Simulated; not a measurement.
Input and output of a dielectric-response calculation for InHO₂ (Pmn2_1, 8 atoms in the cell).

Computed with LDA (PW92), default PAW files made with PBE (plane waves).

```
InHO2
1.0
    3.28201     0.00000     0.00000
    0.00000     4.56757     0.00000
    0.00000     0.00000     5.27562
In H O
2 2 4
Direct
  0.00000   0.72794   0.00035
  0.50000   0.27206   0.50035
  0.00000   0.80110   0.47911
  0.50000   0.19890   0.97911
  0.00000   0.52282   0.63851
  0.50000   0.47718   0.13851
  0.00000   0.98158   0.36403
  0.50000   0.01842   0.86403
```

Reference input (self-consistent single point, DFT, LDA (PW92), plane waves, default PAW files made with PBE): basis.ecutwfc = 420 eV; kpoints.mp_grid.grid = 8 6 5; hamiltonian.xc = lda; hamiltonian.pseudopotentials = {kind: paw} (the program's default PAW files); scf.occupations.method = fermi_dirac; scf.occupations.width = 0.01 eV. This run's input differs from it in these lines:

Input:
```diff
@@ -18,3 +18,3 @@
   mp_grid:
-    grid: [8, 6, 5]
+    grid: [6, 5, 4]
 hamiltonian:
@@ -25,8 +25,4 @@
   occupations:
-    method: fermi_dirac
-    width: 0.01
-output:
-  forces: true
-  eigenvalues: true
-  stress: true
+    method: fixed
+dielectric: {}
```

Log, with long lists cut:

```
SCF iter   1: F=—  HF=-13168.345375 eV  |F-HF|=—  |Δ(HF+E_count)|=         —  Δρ=1.77e-2  dr2=2.09e-1  ethr=1.77e-3  ⟨swp⟩=5.0  Hψ=7349  notcnv=0  defer=372
all-band conjugate gradients solve this SCF's bands
preconditioner: auto → Resta (q_TF=auto, 2.544 Å⁻¹)
SCF iter   2: F=—  HF=-13168.285055 eV  |F-HF|=—  |Δ(HF+E_count)|=   6.03e-2  Δρ=5.36e-3  dr2=1.13e-2  ethr=4.02e-4  ⟨swp⟩=2.8  Hψ=4040  notcnv=0  defer=372
   [... lines left out ...]
SCF iter   7: F=—  HF=-13168.280269 eV  |F-HF|=—  |Δ(HF+E_count)|=   1.04e-6  Δρ=1.01e-5  dr2=1.04e-7  ethr=7.67e-9  ⟨swp⟩=2.3  Hψ=2873  notcnv=0  defer=230
SCF iter   8: F=—  HF=-13168.280269 eV  |F-HF|=—  |Δ(HF+E_count)|=   1.98e-8  Δρ=2.23e-6  dr2=3.91e-9  ethr=2.00e-10  ⟨swp⟩=2.9  Hψ=3613  notcnv=0  defer=230
SCF iter   9: F=—  HF=-13168.280269 eV  |F-HF|=—  |Δ(HF+E_count)|=  7.64e-11  Δρ=3.61e-7  dr2=1.02e-10  ethr=7.52e-12  ⟨swp⟩=2.0  Hψ=2744  notcnv=0  defer=230
SCF iter  10: F=-13168.280269 eV  HF=-13168.280269 eV  |F-HF|=5.46e-12  |Δ(HF+E_count)|=  9.09e-12  Δρ=6.95e-8  dr2=3.58e-12  ethr=1.00e-12  ⟨swp⟩=8.6  Hψ=8354  notcnv=0
SCF 1 converged in 10 iterations: F = -13168.280269 eV  dr2 = 3.58e-12
DFPT response loops at Γ: preconditioner auto → Resta (q_TF=auto, 2.544 Å⁻¹)  ε∞=5.5 (no band partly filled) …
── the response to a field inside a basis, on 10×8×6 k-points: an SCF that follows is theirs, and a resumed run solves both again ──
Crystal: 8 atoms, lattice volume = 79.086 Å³
Bands: 27, of which v1, the nominal top of the filled ones, is band 26 counted from 1 (25 counted from 0)
k-points: 60 of 480 (time reversal used)
Initial density: handed on by an earlier stage of this run
Initial wavefunctions: pseudopotential atomic-orbital guess (no wavefunctions were taken with the density)
Eigensolver: Dense (60 Hₖ)
   [... lines left out ...]
Free energy (F): -13168.280269 eV
Fermi energy:    7.118128 eV
   [... lines left out ...]
         0.00000   -0.02419   -1.91335
    site 7:
        -1.63195    0.00000    0.00000
        -0.00000   -2.37763   -0.02995
         0.00000    0.02419   -1.91335
  Z* charge neutrality: 8.860e-3 e pre-enforcement
  solved inside a basis spanned on kpoints, on 10×8×6 k-points, its susceptibility summed on 14×10×8: ε∞ is read to err by 1.5e-2, Z* by 1.7e-2 e (field_mesh …
```

The run's two self-consistent solutions (the first on the input's mesh, the second for the response) took 14 iterations in all. 

Summary of the result:
```
Item                                                                                                                                                     Value
----------------------------------------------------------------------------------------  --------------------------------------------------------------------
Free energy E − TS (on the zero of these files)                                                                                                 -13168.2803 eV
Top of the valence band (on the code's own zero)                                                                                                       7.12 eV
Gap on the k-point mesh                                                                                                                                1.98 eV
ε∞, ions clamped, response solved on 10×8×6 k-points (xx, yy, zz)                                                                             4.30, 4.20, 4.30
Born charges on that mesh (mean of the diagonal, e)                                       In 3.32, In 3.32, H 0.79, H 0.79, O -2.14, O -2.14, O -1.97, O -1.97
```

The starting cell comes from a database of computed structures (which also holds hypothetical and non-ambient phases and stackings), without a prior relaxation at this level. Its lattice was rescaled by up to half a per cent.

Cost on one core of a shared machine: roughly 4 min.
